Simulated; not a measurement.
# Response to strain in CdSe

Start from CdSe in the zinc blende structure (space group F-43m, No. 216; a = 6.196 Å). Axes: x, y, z lie along the cube axes.

Strains are applied to the cell and any free atomic positions relax; under biaxial strain the out-of-plane vector relaxes too.

Calculations: PBE (PAW, no spin-orbit coupling).

```tsv
biaxial strain, plane normal [001], relaxed out of plane (%)	out-of-plane strain (%)
-3	4.01
-2.5	3.36
-2	2.69
-1.5	2.02
-1	?
-0.5	0.67
0	0.00
```

Fit ε⊥ = −νε + γε² (strains in %) to the rows shown and predict the withheld row.

Least squares on the printed values gives ν = 1.36 (the biaxial Poisson response) and γ = -0.006 (largest residual 0.01 %); this predicts 1.35 %, and the run gives 1.35 %, in agreement.

Stability against distortions was not tested.
